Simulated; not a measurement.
# Sr2Sb (I4/mmm, No. 139): properties by level of theory

```
level (code)         lattice parameter a (Å)  c axis length (Å)  formation enthalpy (eV/atom)
-------------------  -----------------------  -----------------  ----------------------------
LDA                           4.878                  …                        -0.933
PBE                           5.056             17.836                             …
PBE-D3(BJ)                        …                  …                        -0.893
r²SCAN                        5.043             17.810                             …
r²SCAN-D4                     5.025             17.766                        -1.040
```

### Question
Some entries are withheld; supply them.

### Answer

- LDA, c axis length (Å): 17.417
- PBE, formation enthalpy (eV/atom): -0.866
- PBE-D3(BJ), lattice parameter a (Å): 4.959
- PBE-D3(BJ), c axis length (Å): 17.649
- r²SCAN, formation enthalpy (eV/atom): -1.054

The program's density-functional and Hartree–Fock values are scalar-relativistic unless marked +SOC, with PAW data made under PBE.

Static lattice: no zero-point or thermal effects.
